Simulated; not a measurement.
Response to strain in AlN

The reference is AlN in the wurtzite structure (space group P6_3mc, No. 186; a = 3.114 Å, c = 4.983 Å). Axes: x lies along a and z along c of the hexagonal cell.

Strains are applied to the cell and any free atomic positions relax; under biaxial strain the out-of-plane vector relaxes too.

The values are results of PBEsol/PAW, no spin-orbit coupling, not measurements.

Notes on the quantities. pressure: mean of the normal stresses, compression positive.

| case | ratio −ε⊥/ε∥ | pressure | band gap |
|---|---|---|---|
| base | – | 0.01 GPa | 4.09 eV |
| biaxial strain +0.60 %, plane normal [001], relaxed out of plane | – | -1.76 GPa | 3.97 eV |
| biaxial strain +1.20 %, plane normal [001], relaxed out of plane | 0.62 | -3.43 GPa | 3.85 eV |
| biaxial strain +1.80 %, plane normal [001], relaxed out of plane | 0.64 | -5.01 GPa | 3.73 eV |
| biaxial strain +2.40 %, plane normal [001], relaxed out of plane | 0.65 | -6.50 GPa | 3.61 eV |
| biaxial strain +3.00 %, plane normal [001], relaxed out of plane | 0.67 | -7.91 GPa | 3.49 eV |

No phonon test of stability was made.
